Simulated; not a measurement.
Input and output of a self-consistent single point for Li₂Mg (Cmcm, 6 atoms in the cell) (unnamed code).

Method of the run: LDA (PW92), PAW files made with PBE (plane waves; the unnamed code).

```xyz
6
Lattice="1.6453 -7.4230 0.0000 1.6453 7.4230 0.0000 0.0000 0.0000 4.9031" Properties=species:S:1:pos:R:3 pbc="T T T"
Li     1.6453    -1.3687     3.6773
Li     1.6453     1.3687     1.2258
Li     1.6453     3.6643     3.6773
Li     1.6453    -3.6643     1.2258
Mg     1.6453    -6.2804     3.6773
Mg     1.6453     6.2804     1.2258
```

Reference input (self-consistent single point, DFT, PBEsol, plane waves, PAW files made with PBE): kpoints.mp_grid.grid = 8 8 6; hamiltonian.xc = pbesol; hamiltonian.pseudopotentials = {kind: paw} (the program's default PAW files); scf.occupations.method = fermi_dirac; scf.occupations.width = 0.136 eV. This run's input differs from it in these lines:

Unnamed-code input:
```diff
@@ -15,3 +15,3 @@
 hamiltonian:
-  xc: pbesol
+  xc: lda
   pseudopotentials: { paw: { folder: ./paw }, kind: paw }
```

Output, abridged:

```
SCF iter   1: F=—  HF=-4610.726070 eV  |F-HF|=—  |Δ(HF+E_count)|=         —  Δρ=1.86e-2  dr2=2.46e0  ethr=3.10e-3  ⟨swp⟩=5.9  Hψ=9117  notcnv=0
all-band conjugate gradients solve this SCF's bands
preconditioner: auto → Kerker (q_TF=auto, 2.190 Å⁻¹)
SCF iter   2: F=—  HF=-4610.382834 eV  |F-HF|=—  |Δ(HF+E_count)|=   3.43e-1  Δρ=1.16e-2  dr2=1.01e0  ethr=3.10e-3  ⟨swp⟩=2.0  Hψ=2906  notcnv=0
   [... lines left out ...]
SCF iter   5: F=—  HF=-4610.131650 eV  |F-HF|=—  |Δ(HF+E_count)|=   8.07e-4  Δρ=2.31e-4  dr2=1.64e-4  ethr=1.08e-5  ⟨swp⟩=1.6  Hψ=1961  notcnv=0
SCF iter   6: F=—  HF=-4610.131601 eV  |F-HF|=—  |Δ(HF+E_count)|=   4.92e-5  Δρ=4.64e-5  dr2=4.51e-6  ethr=5.14e-7  ⟨swp⟩=2.0  Hψ=2208  notcnv=0
SCF iter   7: F=—  HF=-4610.131599 eV  |F-HF|=—  |Δ(HF+E_count)|=   1.63e-6  Δρ=1.26e-5  dr2=3.13e-7  ethr=1.41e-8  ⟨swp⟩=2.0  Hψ=2858  notcnv=0
SCF iter   8: F=-4610.131599 eV  HF=-4610.131599 eV  |F-HF|=2.91e-11  |Δ(HF+E_count)|=   7.19e-8  Δρ=1.62e-6  dr2=4.29e-9  ethr=3.13e-10  ⟨swp⟩=5.7  Hψ=7839  notcnv=0
SCF 1 converged in 8 iterations: F = -4610.131599 eV  dr2 = 4.29e-9
Free energy (F): -4610.131599 eV
Internal energy: -4609.953469 eV  (E = F + TS)
E sigma→0 (E₀):  -4610.042534 eV
Entropy (-TS):   -0.178130 eV (-29.688 meV/atom)
Fermi energy:    2.687530 eV
--- Forces (eV/Å), atoms counted from 1 ---
  atom   1  Li     0.00000000     0.06221139    -0.00000000
  atom   2  Li    -0.00000000    -0.06221139     0.00000000
  atom   3  Li    -0.00000000    -0.01403421     0.00000000
  atom   4  Li     0.00000000     0.01403421    -0.00000000
  atom   5  Mg     0.00000000    -0.00256033    -0.00000000
  atom   6  Mg    -0.00000000     0.00256033     0.00000000
--- Stress (GPa, compression-positive) ---
       -0.633536       0.000000      -0.000000
        0.000000      -1.434364       0.000000
       -0.000000       0.000000      -1.147277
  P = ⅓ Tr σ = -1.0717 GPa (-10.717 kbar)
  The stress holds the Pulay correction. Without it, at fixed plane waves, as pw.x and ABINIT print it: P = -1.0764 GPa
```

The run converged in 8 iterations. Against the reference run the pressure goes from 0.09 to -1.07 GPa and the largest force goes from 0.041 to 0.062 eV/Å.

The starting cell comes from a database of computed structures (which also holds hypothetical and non-ambient phases and stackings), without a prior relaxation at this level. The unnamed code's pressure includes its estimate of the finite-basis (Pulay) stress.
